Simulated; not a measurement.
BN: response to strain

Start from BN in the zinc blende structure (space group F-43m, No. 216; a = 3.6247 Å). Axes: x, y, z lie along the cube axes.

Strains are applied to the cell and any free atomic positions relax; under biaxial strain the out-of-plane vector relaxes too.

Method: PBE (plane waves to 420 eV, PAW, no spin-orbit coupling).

Notes on the quantities. energy relative to the base: free energy F.

| biaxial strain, plane normal [001], relaxed out of plane (%) | energy relative to the base (meV/atom) |
|---|---|
| 0 | 0.0 |
| 0.5 | 0.8 |
| 1 | 3.2 |
| 1.5 | 7.1 |
| 2 | ? |
| 2.5 | 19.3 |
| 3 | 27.5 |

Q: Fit ΔE = Aε² + Bε³ (ε in %) to the rows shown and predict the withheld row.

A: Least squares on the printed values gives A = 3.26 and B = -0.067 meV/atom (largest residual 0.0 meV/atom); this predicts 12.5 meV/atom, and the run gives 12.4 meV/atom, in agreement.

Stability against distortions was not tested.

The program is an electronic-structure code.
